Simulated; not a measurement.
Functionals compared on the (110) surface of rock-salt AgCl in its 1x1 cell (cut with top plane Ag + Cl, bottom plane Ag + Cl), outermost plane spacing 1.98 Å in the ideal cut, in the program (plane waves, PAW). The structure was relaxed with PBE; the other rows are single points on it, each with its references at the same level. Cutoff 420 eV (500 eV for r2SCAN). Ionisation potential less electron affinity is the bulk band gap; PBE's edges come from a band calculation, the others move with the bulk's levels on the slab's mesh. HSE06 used the coarser mesh 4x3x1.

Model: 14-atom slab, Ag7Cl7, 11.9 Å thick at the start, 7x5x1 mesh, Fermi-Dirac 0.025 eV, dipole correction, all atoms relaxed; held to the start's symmetry, so lower structures may exist; no spin, no spin-orbit, no U. These notes are the PBE run's.

```
functional  surface energy (J/m²)  ionisation potential (eV)  electron affinity (eV)  rough cost of the single point
----------  ---------------------  -------------------------  ----------------------  ------------------------------
PBE                          0.27                       5.69                    4.77                               –
LDA                          0.51                       5.98                    5.36   very roughly 100 core-seconds
PBEsol                       0.38                       5.71                    4.97        roughly 100 core-seconds
RPBE                         0.13                       5.57                    4.46        roughly 100 core-seconds
r2SCAN                       0.41                       5.91                    4.43        roughly 2.8 core-minutes
HSE06                        0.28                       6.58                    4.14  around 17 core-minutes (rough)
```

The program is a first-principles code.
